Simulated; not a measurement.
## A self-consistent single point of a (001) slab of KBr (cut from a parent of space group no. 225; 8 atoms in the cell) with the unnamed code

Level of theory: PBE (plane waves, PAW; the unnamed code).

Input as run:

Unnamed-code input:
```yaml
crystal:
  lattice:
    - [4.64357000, 0.00000000, 0.00000000]
    - [-4.64357000, 4.64357000, 0.00000000]
    - [0.00000000, 0.00000000, 23.85048800]
  atoms:
    - { symbol: Br, position: [0.00000000, 0.50000000, 0.43116500] }
    - { symbol: Br, position: [0.00000000, 0.00000000, 0.29349500] }
    - { symbol: Br, position: [0.00000000, 0.50000000, 0.70650500] }
    - { symbol: Br, position: [0.00000000, 0.00000000, 0.56883500] }
    - { symbol: K, position: [0.00000000, 0.00000000, 0.43116500] }
    - { symbol: K, position: [0.00000000, 0.50000000, 0.29349500] }
    - { symbol: K, position: [0.00000000, 0.00000000, 0.70650500] }
    - { symbol: K, position: [0.00000000, 0.50000000, 0.56883500] }
basis:
  ecutwfc: 420.0 eV
kpoints:
  mp_grid: { grid: [5, 5, 1] }
hamiltonian:
  xc: pbe
  pseudopotentials: { kind: paw }
scf:
  occupations: { method: fermi_dirac, width: 0.01 eV }
output:
  forces: true
  eigenvalues: true
  stress: true
```

The program printed (abridged):

```
WARN dft: RAYON_NUM_THREADS=1 ignored (pool sized by the plan → 1); use --threads N
Pseudopotentials: kind: paw
Pseudopotential: Br, paw, valence charge 7
Pseudopotential: K, paw, valence charge 9
Crystal: 8 atoms, lattice volume = 514.282 Å³
Basis set: ecut = 420 eV, 10063 PW (Γ), exchange–correlation on 64×90×320 points (8 copies of the dense FFT grid, shifted against one another)
Bands: 40, of which v1, the nominal top of the filled ones, is band 32 counted from 1 (31 counted from 0)
Symmetry: 16 space group operations
Space group: P4/nmm (ITA 129), of the structure as read, at distance tolerance 8.0e-5 Å
k-points: 6 of 25
Initial density: superposition of atomic densities (neutral atoms: chi_scale 0, normalization atom), corrected by the library's trained network
Initial wavefunctions: pseudopotential atomic-orbital guess
Eigensolver: davidson
Functional: x = pbe(κ = 0.804, μ = 0.2195149727645171), c = pbe(β = 0.06672455060314922)
SCF iter   1: F=—  HF=-17297.707480 eV  |F-HF|=—  |Δ(HF+E_count)|=         —  Δρ=3.04e-4  dr2=1.12e-3  ethr=1.77e-3  ⟨swp⟩=10.7  Hψ=1279  notcnv=0
all-band conjugate gradients solve this SCF's bands
preconditioner: auto → Resta (q_TF=auto, 1.928 Å⁻¹)
SCF iter   2: F=—  HF=-17297.708802 eV  |F-HF|=—  |Δ(HF+E_count)|=   1.32e-3  Δρ=1.61e-4  dr2=2.86e-4  ethr=1.74e-6  ⟨swp⟩=4.7  Hψ=741  notcnv=0  defer=8
SCF iter   3: F=—  HF=-17297.709052 eV  |F-HF|=—  |Δ(HF+E_count)|=   2.50e-4  Δρ=7.08e-5  dr2=3.40e-5  ethr=4.47e-7  ⟨swp⟩=4.0  Hψ=483  notcnv=0  defer=8
SCF iter   4: F=—  HF=-17297.709150 eV  |F-HF|=—  |Δ(HF+E_count)|=   9.73e-5  Δρ=2.56e-5  dr2=3.34e-6  ethr=5.32e-8  ⟨swp⟩=3.3  Hψ=412  notcnv=0  defer=8
SCF iter   5: F=—  HF=-17297.709158 eV  |F-HF|=—  |Δ(HF+E_count)|=   8.45e-6  Δρ=4.94e-6  dr2=2.39e-7  ethr=5.22e-9  ⟨swp⟩=3.5  Hψ=446  notcnv=0  defer=8
iter 6 met the thresholds in force, and the SCF goes on: an eigenvalue changes by 20.62 meV, over its tolerance of 10.00 meV (output.eigenvalues, Limitations)
SCF iter   6: F=-17297.709159 eV  HF=-17297.709159 eV  |F-HF|=9.56e-8  |Δ(HF+E_count)|=   6.84e-7  Δρ=1.32e-6  dr2=8.92e-9  ethr=1.56e-10  ⟨swp⟩=12.3  Hψ=1158  notcnv=0
SCF iter   7: F=-17297.709159 eV  HF=-17297.709159 eV  |F-HF|=3.48e-9  |Δ(HF+E_count)|=   9.60e-8  Δρ=2.79e-7  dr2=5.98e-10  ethr=1.39e-11  ⟨swp⟩=5.2  Hψ=1021  notcnv=0
SCF 1 converged in 7 iterations: F = -17297.709159 eV  dr2 = 5.98e-10
SCF converged after 7 iterations
an eigenvalue changed by more than its tolerance at an iteration that met the thresholds in force, so the SCF went on 1 time …
Free energy (F): -17297.709159 eV
Harris-Foulkes:  -17297.709159 eV  (|F-HF|=3.48e-9)
Internal energy: -17297.709159 eV  (E = F + TS)
E sigma→0 (E₀):  -17297.709159 eV
Fermi energy:    0.248784 eV
--- Per-component energies (eV) ---
  E_band       = -729.908797
  E_kinetic    = 1553.265038
  E_local      = -17967.656502  (includes V_loc(G=0)·N_el)
  E_nonlocal   = 331.382816
  E_hartree    = 8296.323607
  E_xc         = -1602.141856
  E_vxc        = -1078.104977  (∫ρ·V_xc dr)
  E_paw        = -12113.528963  (= ΣΔE_a)
  E_vpaw       = -161.442982  (= ΣTr[D̂ρ^β])
  E_aug_tail   = -0.000014  (compensation charges beyond the density's cutoff)
  E_ewald      = 4204.646717
  E_smearing   = -0.000000  (= −TS)
  E_closure    = 0.000000  (closes the sum)
  Σ components = -17297.709159   (vs F -17297.709159, Δ=0.00e0)
--- Forces (eV/Å), atoms counted from 1 ---
  atom   1  Br     0.00000000     0.00000000    -0.02160497
  atom   2  Br     0.00000000     0.00000000    -0.11933369
  atom   3  Br     0.00000000     0.00000000     0.11933369
  atom   4  Br     0.00000000     0.00000000     0.02160497
  atom   5  K      0.00000000     0.00000000    -0.01185693
  atom   6  K      0.00000000     0.00000000     0.01715894
  atom   7  K      0.00000000     0.00000000    -0.01715894
  atom   8  K      0.00000000     0.00000000     0.01185693
  max |Σ_I F_I| component: 1.39e-17 eV/Å
--- Stress (GPa, compression-positive) ---
        0.302563       0.000000       0.000000
        0.000000       0.302563       0.000000
        0.000000       0.000000       0.347708
  P = ⅓ Tr σ = 0.3176 GPa (3.176 kbar)
  The stress holds the Pulay correction. Without it, at fixed plane waves, as pw.x and ABINIT print it: P = 0.3146 GPa
--- Band table (eV; the first three rows and the last of 6) ---
  k-point 0: bands = ["-30.0033", "-30.0033", "-29.6769", "-29.6729", "-14.3050", "-14.2773", "-14.1358", "-14.1145", "-13.5176", "-13.5032", "-13.4749", "-13.4749", "-13.4748", "-13.4748", "-13.1879", "-13.1879", "-13.1688", "-13.1688", "-13.1430", [...]
  k-point 1: bands = ["-30.0026", "-30.0026", "-29.6758", "-29.6726", "-14.3511", "-14.3312", "-14.2247", "-14.2080", "-13.5205", "-13.5113", "-13.4705", "-13.4705", "-13.3804", "-13.3767", "-13.1817", "-13.1662", "-13.1594", "-13.1474", "-13.0693", [...]
  k-point 2: bands = ["-30.0015", "-30.0015", "-29.6736", "-29.6724", "-14.4160", "-14.4100", "-14.3342", "-14.3274", "-13.5203", "-13.5177", "-13.4635", "-13.4635", "-13.2757", "-13.2705", "-13.1696", "-13.1637", "-13.1173", "-13.1119", "-12.9703", [...]
  k-point 5: bands = ["-29.9998", "-29.9998", "-29.6715", "-29.6712", "-14.2764", "-14.2731", "-14.1430", "-14.1400", "-13.5169", "-13.5169", "-13.5067", "-13.5044", "-13.4486", "-13.4470", "-13.2357", "-13.2076", "-13.1954", "-13.1733", "-13.1027", [...]
```

The run converged in 7 iterations.

The starting cell has typed, rounded lattice constants, without a prior relaxation at this level. The slab is cut from that crystal, and its faces are unrelaxed. Its lattice was rescaled by up to half a per cent. Spin polarisation is off, though cut faces can carry moments; a gap of a slab can lie between surface states.
